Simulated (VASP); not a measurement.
GaN: transverse stress against strain

GaN (zinc blende, F-43m, 11.432 Å³/atom and stress up to 0.18 GPa in the relaxed cell, cube axes along x, y and z) under an equal strain ε along x and y, with z held. r2SCAN in VASP (plane waves, PAW), 600 eV, 12×12×12 Γ-centred mesh, Gaussian smearing 0.05 eV; ions are relaxed, or left where forces stay under 0.02 eV/Å, within the symmetry of each cell. Stress is positive for a compressed cell.

Here s stands for strain and y for stress zz.

```
strain (%)  stress zz (GPa)
----------  ---------------
-1.50                  5.13
-1.00                  3.40
-0.50                  1.75
0.00                   0.18
0.50                  -1.31
1.00                  -2.72
1.50                  -4.05
3.00                      ?
```

Fit y against s with a straight line, and predict the withheld value at s = 3.00.

Means: s 0, y 0.340. About the means, the sum of products is -21.420 and the sum of squares of s is 7.0000; the slope is their ratio. Least squares gives y = 0.340 - 3.0600·s. Residuals (row less fit): 0.200, 0.000, -0.120, -0.160, -0.120, 0.000, 0.200; standard error 0.164 (degrees of freedom: 5). The slope gives the elastic constant 2C12 = 306 ± 6 GPa (± standard error of the fit, which holds the terms cut off). At the withheld row, y = 0.340 - 3.0600 × 3.0 = -8.840 GPa. The calculation gives -7.67 GPa, 1.170 GPa above the prediction (9.1 % of the range of y in the table). The row lies outside the fitted rows, so this is an extrapolation. From the scatter of the fitted rows alone, a prediction at this place has a standard error of 0.255 GPa, so the miss is 4.6 times that.

A polynomial of degree 2 through the 12 other runs of the series gives -7.59 there, so most of the miss is curvature that the fit leaves out. GaN is here a metastable form; wurtzite is the usual one. Rows are the converged runs of the series near zero and its far end, less any whose ions stayed unrelaxed beside relaxed ones; series whose fitted rows scatter by over a few per cent of the range, as at a crossing or softening among them, aren't shown in this form. Most that stay on the fit to the last digits aren't either.
